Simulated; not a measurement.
Here is the system:

```xyz
8
Lattice="3.2029 0.0000 0.0000 -1.6014 2.7738 0.0000 0.0000 0.0000 11.3690" Properties=species:S:1:pos:R:3 pbc="T T T"
Cu     0.0000     1.8492     2.8422
Cu     1.6014     0.9246     8.5267
Sc     0.0000     0.0000     0.0000
Sc     0.0000     0.0000     5.6845
O      0.0000     1.8492     1.0208
O      1.6014     0.9246     6.7053
O      0.0000     1.8492     4.6636
O      1.6014     0.9246    10.3481
```

No spin polarisation.

The values are results of an electronic-structure code, PBEsol, PAW, cutoff 420 eV, scalar-relativistic without spin-orbit coupling, not measurements. Γ-centred 12×12×3 mesh, Fermi–Dirac width 0.05 eV.

Predict the stress, electron mass and width of the top valence band.

The stress (xx, yy, zz, yz, xz, xy; compression positive) is (-0.79, -0.79, -2.89, 0.00, 0.00, 0.00) GPa and the electron mass is 1.0 mₑ (at M). The width of the top valence band is 0.61 eV.

The levels and masses belong to the bands next to the band gap. The cells carry an imposed strain or load. Masses are band curvatures over ±0.01 Å⁻¹ around the edge. Whether these cells are dynamically stable was not tested. No Hubbard U is applied. All final runs are without spin polarisation. The cell was made from ScCuO2 (space group P6_3/mmc, No. 194) by this change: uniaxial strain ε_zz = +0.75 %.
